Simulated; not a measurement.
**ZnF2, response to strain**

The parent structure is ZnF$_{2}$ in the rutile structure (space group P4_2/mnm, No. 136; a = 4.801 Å, c = 3.175 Å). Axes: x, y, z lie along a, b, c of the conventional cell.

Strains are applied to the cell and any free atomic positions relax.

Calculations: Kohn–Sham DFT with the PBE functional, run with PAW and 420 eV plane waves, scalar-relativistic without spin-orbit coupling.

Notes on the quantities. pressure: mean of the normal stresses, compression positive; energy relative to the base: free energy F.

```csv
variant,band gap,pressure,energy relative to the base,volume per atom,smallest direct gap
base,3.52 eV,0.0 kbar,0 meV/atom,12.20 Å³,3.53 eV
tensor shear ε_xz = +2.00 %,3.47 eV,0.7 kbar,+2.0 meV/atom,12.19 Å³,3.52 eV
tensor shear ε_xz = +1.33 %,3.49 eV,0.3 kbar,+0.9 meV/atom,12.20 Å³,3.52 eV
tensor shear ε_xz = +1.67 %,3.48 eV,0.5 kbar,+1.4 meV/atom,12.19 Å³,3.52 eV
tensor shear ε_xz = +0.33 %,3.51 eV,0.1 kbar,+0.1 meV/atom,12.20 Å³,3.53 eV
tensor shear ε_xz = +0.67 %,3.50 eV,0.1 kbar,+0.2 meV/atom,12.20 Å³,3.53 eV
tensor shear ε_xz = +1.00 %,3.49 eV,0.2 kbar,+0.5 meV/atom,12.20 Å³,3.53 eV
```

Whether these cells are dynamically stable was not tested.
